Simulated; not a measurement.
Sr with two functionals, biaxial strain −1.14 %, plane normal [001], relaxed out of plane

Take Sr in the fcc (Cu type) structure (space group Fm-3m, No. 225; a = 6.029 Å) as the base. Axes: x, y, z lie along the cube axes.

(Cell as relaxed with PBE.)

Levels (PAW): PBE (420 eV, scalar-relativistic without spin-orbit coupling); PBEsol (420 eV, spin-orbit coupling left out).

Each level relaxes its own structure.

| base | PBE | PBEsol |
|---|---|---|
| volume per atom | 54.78 Å³ | 51.93 Å³ |
| lattice parameter a | 6.029 Å | 5.923 Å |
| band gap | zero | zero |

One thing is altered: compressive biaxial strain of 1.14 % in the plane normal to [001], as in epitaxy on a mismatched substrate; the out-of-plane cell vector and the atoms relax.

| quantity | PBE | PBEsol |
|---|---|---|
| volume per atom | 54.37 Å³ | … |
| pressure (mean of the normal stresses, compression positive) | 0.1 GPa | … |
| energy relative to the base (free energy F) | +0.5 meV/atom | … |
| band gap | zero | … |

Problem. Given the PBE results, estimate those of PBEsol.

Solution. 
- volume per atom, PBEsol: 51.50 Å³
- pressure (mean of the normal stresses, compression positive), PBEsol: 0.1 GPa
- energy relative to the base (free energy F), PBEsol: +0.5 meV/atom
- band gap, PBEsol: zero

PBE's volume per atom lies 2.87 Å³ above PBEsol's (5.6 %); the two agree on the pressure, energy relative to the base and band gap. Neither level is exact; PBEsol is the comparison here, not a measurement.

No phonon test of stability was made.
